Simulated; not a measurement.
## FeS2, pressure series

Start from FeS₂ (space group Pa-3, No. 205; a = 5.4035 Å; non-magnetic).

Cell and atoms are relaxed at each pressure.

Method: plane-wave PAW DFT at the PBE level (unnamed code 420 eV), no spin-orbit coupling, earlier PAW set.

| pressure (GPa) | volume per atom (Å³/atom) |
|---|---|
| -2 | 13.321 |
| -1 | 13.232 |
| 0 | 13.148 |
| 0.3 | ? |
| 0.7 | 13.089 |
| 1.5 | 13.025 |
| 3 | 12.908 |
| 5 | 12.762 |
| 7.5 | 12.591 |

Fit the third-order Birch–Murnaghan form P(V) = (3B₀/2)[(V₀/V)^(7/3) − (V₀/V)^(5/3)]·[1 + (3/4)(B₀′ − 4)((V₀/V)^(2/3) − 1)] (squares taken in P) to the rows shown and predict the withheld row.

Least squares on the printed values gives V₀ = 13.147 Å³/atom, B₀ = 157 GPa, B₀′ = 4.6; this predicts 13.122 Å³/atom, and the run gives 13.122 Å³/atom, in agreement.

Load acts through the strain it causes; cell and atoms are relaxed under it. Stability against distortions was not tested. Competing high-pressure phases were not computed. Seeded moments were not kept for the base. The final runs are not spin-polarised.
